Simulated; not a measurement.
## Worked example: self-consistent single point of SrTe (Fm-3m, 2 atoms in the cell) in the unnamed code

Method: LDA (PW92), default PAW files made with PBE (plane waves; the unnamed code).

The input file:

Unnamed-code input:
```yaml
crystal:
  lattice:
    - [0.000000, 3.339990, 3.339990]
    - [3.339990, 0.000000, 3.339990]
    - [3.339990, 3.339990, 0.000000]
  atoms:
    - { symbol: Sr, position: [0.000000, 0.000000, 0.000000] }
    - { symbol: Te, position: [0.500000, 0.500000, 0.500000] }
basis:
  ecutwfc: 420.0 eV
kpoints:
  mp_grid: { grid: [7, 7, 7] }
hamiltonian:
  xc: lda
  pseudopotentials: { kind: paw }
scf:
  occupations: { method: fermi_dirac, width: 0.05 eV }
output:
  forces: true
  eigenvalues: true
  stress: true
```

The program printed (abridged):

```
WARN dft: RAYON_NUM_THREADS=1 ignored (pool sized by the plan → 1); use --threads N
Pseudopotentials: kind: paw
Pseudopotential: Sr, paw, valence charge 10
Pseudopotential: Te, paw, valence charge 16
Crystal: 2 atoms, lattice volume = 74.519 Å³
Basis set: ecut = 420 eV, 1459 PW (Γ)
Bands: 17, of which v1, the nominal top of the filled ones, is band 13 counted from 1 (12 counted from 0)
Symmetry: 48 space group operations
Space group: Fm-3m (ITA 225), of the structure as read, at distance tolerance 4.2e-5 Å
k-points: 20 of 343
PAW frozen core: Sr, regenerated for the run's functional, and the local potential with it
PAW frozen core: Te, regenerated for the run's functional, and the local potential with it
Initial density: superposition of atomic densities (neutral atoms: chi_scale 0, normalization atom), corrected by the library's trained network
Initial wavefunctions: pseudopotential atomic-orbital guess
Eigensolver: davidson
Functional: x = slater, c = lda
SCF iter   1: F=—  HF=-10275.046109 eV  |F-HF|=—  |Δ(HF+E_count)|=         —  Δρ=4.22e-3  dr2=5.08e-3  ethr=1.77e-3  ⟨swp⟩=9.0  Hψ=2234  notcnv=0
all-band conjugate gradients solve this SCF's bands
preconditioner: auto → none
SCF iter   2: F=—  HF=-10275.045422 eV  |F-HF|=—  |Δ(HF+E_count)|=   6.87e-4  Δρ=1.92e-3  dr2=1.01e-3  ethr=1.95e-5  ⟨swp⟩=3.0  Hψ=823  notcnv=0
SCF iter   3: F=—  HF=-10275.045417 eV  |F-HF|=—  |Δ(HF+E_count)|=   4.24e-6  Δρ=3.37e-4  dr2=9.49e-5  ethr=3.88e-6  ⟨swp⟩=1.9  Hψ=381  notcnv=0
SCF iter   4: F=—  HF=-10275.045398 eV  |F-HF|=—  |Δ(HF+E_count)|=   1.98e-5  Δρ=4.95e-5  dr2=2.44e-6  ethr=3.65e-7  ⟨swp⟩=3.0  Hψ=600  notcnv=0
iter 5 did not close the SCF: its close was put off for the readings that it lacked (scf_convergence_deferred on its scf_iter line)
SCF iter   5: F=-10275.045397 eV  HF=-10275.045397 eV  |F-HF|=6.31e-8  |Δ(HF+E_count)|=   8.50e-7  Δρ=9.51e-6  dr2=8.81e-8  ethr=9.37e-9  ⟨swp⟩=2.0  Hψ=585  notcnv=0
SCF iter   6: F=-10275.045397 eV  HF=-10275.045397 eV  |F-HF|=4.94e-9  |Δ(HF+E_count)|=   2.55e-8  Δρ=3.41e-6  dr2=8.00e-9  ethr=3.39e-10  ⟨swp⟩=4.7  Hψ=1694  notcnv=0
SCF 1 converged in 6 iterations: F = -10275.045397 eV  dr2 = 8.00e-9
SCF converged after 6 iterations
Free energy (F): -10275.045397 eV
Harris-Foulkes:  -10275.045397 eV  (|F-HF|=4.94e-9)
Internal energy: -10275.045397 eV  (E = F + TS)
E sigma→0 (E₀):  -10275.045397 eV
Fermi energy:    7.169654 eV
--- Per-component energies (eV) ---
  E_band       = -381.834025
  E_kinetic    = 426.916274
  E_local      = -2115.892187  (includes V_loc(G=0)·N_el)
  E_nonlocal   = -98.324830
  E_hartree    = 1049.854110
  E_xc         = -295.615779
  E_vxc        = -266.961856  (∫ρ·V_xc dr)
  E_paw        = -7107.872552  (= ΣΔE_a)
  E_vpaw       = -427.281178  (= ΣTr[D̂ρ^β])
  E_aug_tail   = -0.000207  (compensation charges beyond the density's cutoff)
  E_ewald      = -2135.083023
  E_core_change = 0.972797  (= ΣΔE_core)
  E_smearing   = -0.000000  (= −TS)
  E_closure    = 0.000000  (closes the sum)
  Σ components = -10275.045397   (vs F -10275.045397, Δ=0.00e0)
--- Forces (eV/Å), atoms counted from 1 ---
  atom   1  Sr    -0.00000000     0.00000000    -0.00000000
  atom   2  Te     0.00000000    -0.00000000     0.00000000
  max |Σ_I F_I| component: 3.48e-29 eV/Å
--- Stress (GPa, compression-positive) ---
       -2.366986      -0.000000      -0.000000
        0.000000      -2.366986       0.000000
        0.000000       0.000000      -2.366986
  P = ⅓ Tr σ = -2.3670 GPa (-23.670 kbar)
  The stress holds the Pulay correction. Without it, at fixed plane waves, as pw.x and ABINIT print it: P = -2.3830 GPa
--- Band table (eV; the first three rows and the last of 20) ---
  k-point 0: bands = ["-28.7244", "-28.7244", "-28.7133", "-28.7133", "-28.7133", "-28.2138", "-10.2280", "-10.2280", "-10.2280", "-3.7031", "6.3456", "6.3456", "6.3456", "8.9223", "9.5339", "9.5339", "9.5339"]
  k-point 1: bands = ["-28.7244", "-28.7244", "-28.7132", "-28.7132", "-28.7132", "-28.2130", "-10.2531", "-10.2290", "-10.2290", "-3.5951", "5.4969", "6.0647", "6.0647", "9.3372", "9.7987", "9.7987", "10.1284"]
  k-point 2: bands = ["-28.7244", "-28.7244", "-28.7132", "-28.7131", "-28.7131", "-28.2112", "-10.3080", "-10.2311", "-10.2311", "-3.3385", "4.3142", "5.5869", "5.5869", "9.5151", "10.4606", "10.4606", "11.6286"]
  k-point 19: bands = ["-28.7288", "-28.7243", "-28.7131", "-28.7130", "-28.7128", "-28.2036", "-10.2955", "-10.2922", "-10.2586", "-3.1626", "4.5244", "4.7014", "5.1462", "9.7168", "10.6822", "10.9370", "12.0041"]
```

The run converged in 6 iterations.

The starting cell has typed, rounded lattice constants, without a prior relaxation at this level. Its lattice was rescaled by up to half a per cent. Spin-orbit coupling is off. The unnamed code's pressure includes its estimate of the finite-basis (Pulay) stress.
